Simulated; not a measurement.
# YP in the rock salt structure (space group Fm-3m, No. 225)

```yaml
crystal:
  lattice:
    - [0.00000, 2.84151, 2.84151]
    - [2.84151, 0.00000, 2.84151]
    - [2.84151, 2.84151, 0.00000]
  atoms:
    - { symbol: Y, position: [0.00000, 0.00000, 0.00000] }
    - { symbol: P, position: [0.50000, 0.50000, 0.50000] }
```

Level of theory: r2SCAN/PAW, no SOC. k-mesh 14×14×14 (Γ-centred); smearing 0.05 eV (Fermi–Dirac).

The volume per atom is 22.94 Å³. The density is 4.34 g/cm³ and the band gap is zero. The total energy is -2311.328 eV/atom (σ→0; compares only within this code and set-up).

No phonon test of stability was made. The final runs are not spin-polarised. A zero or small gap of YP can be the functional's error rather than a property of the material.
